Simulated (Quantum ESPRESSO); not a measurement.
A working Quantum ESPRESSO input for YAl3 (R-3m, 12 atoms in the cell) (DFT, LDA (PW92), plane waves, PseudoDojo standard norm-conserving (LDA) pseudopotentials):

```fortran
&control
 calculation = 'scf'
 prefix = 'yal3'
 outdir = './work'
 pseudo_dir = './'
 tprnfor = .true.
 tstress = .true.
/
&system
 ibrav = 5
 celldm(1) = 14.83793206
 celldm(4) = 0.6880262274
 nat = 12
 ntyp = 2
 ecutwfc = 75
 occupations = 'smearing'
 smearing = 'gauss'
 degauss = 0.0099958
/
&electrons
 conv_thr = 1.0d-9
 mixing_beta = 0.5
/
ATOMIC_SPECIES
Y     88.9058  Y.upf
Al    26.9815  Al.upf
ATOMIC_POSITIONS crystal
Y     0.78277000    0.78277000    0.78277000
Y     0.21723000    0.21723000    0.21723000
Y     0.00000000    0.00000000    0.00000000
Al    0.70093000    0.70093000    0.26730000
Al    0.29907000    0.29907000    0.73270000
Al    0.26730000    0.70093000    0.70093000
Al    0.73270000    0.29907000    0.29907000
Al    0.70093000    0.26730000    0.70093000
Al    0.29907000    0.73270000    0.29907000
Al    0.50000000    0.50000000    0.00000000
Al    0.00000000    0.50000000    0.50000000
Al    0.50000000    0.00000000    0.50000000
K_POINTS automatic
4 4 4  0 0 0
```

The run converged in 15 iterations: free energy E − TS -3919.6945 eV; Fermi level (on the code's own zero) 8.70 eV; pressure -3.36 GPa; largest force (vector length) 0.093 eV/Å. The program was built without libxc. Each of these slips is then made, one at a time:

(1)
```diff
+ input_dft = 'scan'
```

(2)
```diff
+CELL_PARAMETERS angstrom
+    3.10112000    -1.79043200     6.98782300
+    0.00000000     3.58086500     6.98782300
+   -3.10112000    -1.79043200     6.98782300
```

### Question
Predict the outcome of each change.

### Answer

(1) A functional that needs a library missing from this build. The program stopped before any SCF iteration.
```
Error in routine set_dft_from_name (2):
libxc needed for this functional
```

(2) The cell or its scale given twice. The program stopped before any SCF iteration.
```
Error in routine cell_base_init (2):
redundant data for cell parameters
```

The starting cell comes from a database of computed structures (which also holds hypothetical and non-ambient phases and stackings), without a prior relaxation at this level. In the base run, with a pressure of about -3 GPa the cell is away from its equilibrium volume at this level.

Left out of this page: 2 runs of the series outside the window shown, repeating another row's setting, or not comparable; 1 run of the series stopped by limits of time or memory.
